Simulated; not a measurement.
The starting structures come from a database of crystals and need not be the phases stable at ambient conditions.

Consider the following.

```
PbCO3
1.0
    6.24961     0.00209    -0.00341
   -0.00412    10.11976     0.04091
    0.00412    -2.75311     4.48306
Pb C O
4 4 12
Direct
  0.24612   0.41737   0.66738
  0.75388   0.58263   0.33262
  0.25388   0.91737   0.66737
  0.74612   0.08263   0.33263
  0.08536   0.76075   0.01076
  0.91464   0.23925   0.98924
  0.41464   0.26075   0.01073
  0.58536   0.73925   0.98927
  0.09430   0.91070   0.16071
  0.90570   0.08930   0.83929
  0.40570   0.41070   0.16069
  0.59430   0.58930   0.83931
  0.08790   0.68548   0.14894
  0.91210   0.31452   0.85106
  0.41210   0.18548   0.72202
  0.58790   0.81452   0.27798
  0.08787   0.68547   0.72205
  0.91213   0.31453   0.27795
  0.41213   0.18547   0.14889
  0.58787   0.81453   0.85111
```

Space group of this cell: P2_1/c. The cell was relaxed by PBE-D3(BJ); by PBEsol its mean pressure is -4.2 GPa.

Transport runs along the normal of the first two printed cell vectors.

The gap is the functional's own. No spin-orbit coupling. Mid-gap values are interpolated on the energy grid.

### Question
State the band gap and the smallest decay constant κ at mid-gap according to the program with PBEsol.

### Answer
Gap 3.19 eV on a 6×8×8 mesh; κ = 0.371 1/Å, at the zone centre.
